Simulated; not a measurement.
The starting structures come from a database of crystals and need not be the phases stable at ambient conditions.

By PBEsol, the system below comes out a metal.

Number of open channels a spin (the run has no spin polarisation) at the Fermi level over the two-dimensional zone of ZrRu (Pm-3m, CsCl type, 2 atoms a cell, 17.4 Å³ an atom, -5 GPa at this level), current along the normal of (111), in fractions of the in-plane reciprocal vectors; no spin-orbit coupling.

Method: PBEsol (plane waves, PAW).

```
|696666006666966693003966|
|669666303666966663000366|
|666966300366966693000039|
|666696300036966663000003|
|066669300003966660000000|
|003333000000033330000000|
|000000000000000000003333|
|663000000000000000366969|
|666300000000000000366666|
|666630000000000000366666|
|666663000000000000366666|
|999999000000000000099999|
|666666300000000000036666|
|666666300000000000003666|
|666666300000000000000366|
|696966300000000000000036|
|033330000000000000000000|
|000000003333000000033330|
|000000006666930000396666|
|630000036666963000369666|
|693000039666966300366966|
|666300036666966630366696|
|666930039666966660066669|
|966660006666966660006666|
```
Scale: ten equal steps from 0 (start of '0') to 3 (end of '9'), in the order '0123456789'; x runs from -0.500 to 0.458, y from -0.500 (bottom) to 0.458 (top).

Q: The cell's area is 18.43 Å². Estimate the mean number of channels and the conductance per area of one spin.

A: Mean 1.03 channels, 46 % of the zone closed; G/A = 3.874 × 10⁻⁵ S × 1.03 / 18.43 Å² = 0.22 × 10¹⁵ S/m².
